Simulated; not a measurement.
Base system: C (space group R-3, No. 148; a = 6.318 Å, c = 3.846 Å (hexagonal axes); a hypothetical phase, not in the database extracts checked).

Levels (PAW): PBEsol (420 eV, no spin-orbit coupling); r2SCAN (500 eV, without spin-orbit coupling); HSE06 (420 eV, spin-orbit coupling left out).

One geometry, relaxed with PBEsol, under each level:

| level | band gap | lowest conduction level above the VBM at special points | pressure |
|---|---|---|---|
| PBEsol | 3.33 eV | L 3.33 eV; F 4.28 eV; P₀ 4.85 eV; P₂ 4.85 eV | 0.00 GPa |
| r2SCAN | 3.61 eV | L 3.61 eV; F 4.67 eV; P₀ 5.23 eV; P₂ 5.23 eV | 4.64 GPa |
| HSE06 | 4.59 eV | L 4.59 eV; F 5.62 eV; P₀ 6.19 eV; Γ 7.96 eV | – |

Single points use the geometry relaxed with PBEsol. Their cutoffs differ, which shifts pressures a little. HSE06 was sampled on its mesh, a few special points and the semilocal edge points, so its gap is an upper bound. Stability against distortions was not tested.
